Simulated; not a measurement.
Base system: WO$_{3}$ (space group Cmcm, No. 63; a = 5.454 Å, b = 5.474 Å, c = 7.460 Å; a cell from a computed database, its experimental status unchecked).

One thing is altered: cell and atoms relaxed at a pressure of 0.7 GPa.

Levels (PAW): PBEsol (420 eV, scalar-relativistic without spin-orbit coupling); PBEsol+SOC (420 eV, spin-orbit coupling included).

The geometry is relaxed with PBEsol.

```
Quantity                       Value
--------------------------  --------
PBEsol band gap              1.34 eV
PBEsol smallest direct gap   1.42 eV
PBEsol pressure             0.70 GPa
```

With PBEsol+SOC at the same geometry, the band gap falls by 0.13 eV (1.34 eV → 1.21 eV); the smallest direct gap shrinks by 0.02 eV (1.42 eV → 1.40 eV); the pressure decreases by 0.30 GPa, from 0.70 GPa to 0.40 GPa.

Single points use the geometry relaxed with PBEsol. Differences between runs with and without spin-orbit coupling are approximate. Spin-orbit coupling, missing from the scalar runs, can matter with W. Load acts through the strain it causes; cell and atoms are relaxed under it. No phonon test of stability was made.
